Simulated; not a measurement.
# CrPdO2: response to strain

The reference is CrPdO₂ (space group R-3m, No. 166; a = 2.968 Å, c = 18.140 Å (hexagonal axes); ferromagnetic; a model cell, its experimental status unchecked; relaxed with 0.1 eV smearing). Axes: x lies along a and z along c of the hexagonal cell.

Strains are applied to the cell and any free atomic positions relax; under biaxial strain the out-of-plane vector relaxes too.

The values are results of plane-wave PAW DFT at the PBE level (unnamed code 420 eV), without spin-orbit coupling, not measurements.

Notes on the quantities. energy relative to the base: free energy F; pressure: mean of the normal stresses, compression positive.

| variant | energy relative to the base | largest site moment | pressure |
|---|---|---|---|
| base | 0 meV/atom | 2.31 μB | 0.0 GPa |
| biaxial strain −0.81 %, plane normal [001], relaxed out of plane | +1.3 meV/atom | 2.29 μB | 1.5 GPa |
| isotropic strain −2.70 % | +48 meV/atom | 2.23 μB | 18.1 GPa |
| isotropic strain −2.22 % | +32 meV/atom | 2.24 μB | 14.4 GPa |
| isotropic strain +1.75 % | +17 meV/atom | 2.35 μB | -8.3 GPa |
| isotropic strain +2.24 % | +27 meV/atom | 2.36 μB | -10.2 GPa |
| isotropic strain +5.67 % | +151 meV/atom | 2.44 μB | -19.7 GPa |
| uniaxial strain ε_zz = +2.70 % | +11 meV/atom | 2.31 μB | -5.5 GPa |

No phonon test of stability was made. No Hubbard U is applied and the magnetic state is the run's own (CrPdO2 ferromagnetic); other magnetic orders, which need larger cells, were not tried and can change the gap.
